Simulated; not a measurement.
Consider a (111) superlattice of 4 double layers of ZnSe and 5 of ZnTe (both in the zinc blende type), in-plane lattice that of ZnSe; the cell holds Zn9Se4Te5. Offsets are the edge of ZnTe less that of ZnSe.

Calculation: PBE (plane waves to 420 eV, PAW). Spin–orbit coupling is left out; with elements this heavy it can move edges by tenths of an eV. Its k-point mesh 9×9×1, Fermi–Dirac width 0.01 eV.

Task: Predict its period, gap and band alignment.

Result: 
* **period**: 31.89 Å
* **in-plane lattice vector**: 4.054 Å
* **strain of bulk ZnTe held on this lattice, in plane and along the normal**: -7.23 %, then +4.50 %
* **PBE gap of the superlattice over the mesh and listed points off it**: 0.25 eV
* **slope of the mean potential energy in ZnSe**: +0.6 MV/cm × e
* **slope of the mean potential energy in ZnTe**: -0.4 MV/cm × e
* **valence offset, ZnTe less ZnSe (PBE)**: +1.24 eV
* **conduction offset, ZnTe less ZnSe (PBE)**: +0.89 eV
* **alignment (PBE)**: type III (broken gap)
